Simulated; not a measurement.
Input:

```xyz
2
Lattice="0.0000 2.2932 2.2753 2.2932 0.0000 2.2753 2.2932 2.2932 0.0000" Properties=species:S:1:pos:R:3 pbc="T T T"
N      0.0000     0.0000     0.0000
Zr     2.2932     2.2932     2.2753
```

No spin polarisation.

All numbers come from r2SCAN, no spin-orbit coupling. Γ-centred 22×22×22 mesh, Fermi–Dirac width 0.1 eV.

Question: Predict the band gap and pressure.

Answer: The band gap comes out as zero and the pressure (mean of the normal stresses, compression positive) is 2.1 GPa.

The cells carry an imposed strain or load. Whether these cells are dynamically stable was not tested. The final runs are not spin-polarised. The cell was made from ZrN in the rock salt structure (space group Fm-3m, No. 225) by this change: uniaxial strain ε_zz = −0.78 %.
